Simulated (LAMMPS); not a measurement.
Quenches at 1e+14 K/s across the composition of Cu (fcc) with a share x of Cu sites Ni; each row starts from its own melt temperature.

Computed with classical MD, pair style eam, the elements' _u3.eam files (universal-3 set of Foiles, Baskes and Daw); code LAMMPS.

| x | density | state |
|---|---|---|
| 0.25 | 8.56 g/cm³ (one sample) | glass |
| 0.5 | 8.54 g/cm³ (one sample) | glass |
| 0.75 | 8.53 g/cm³ (one sample) | glass |
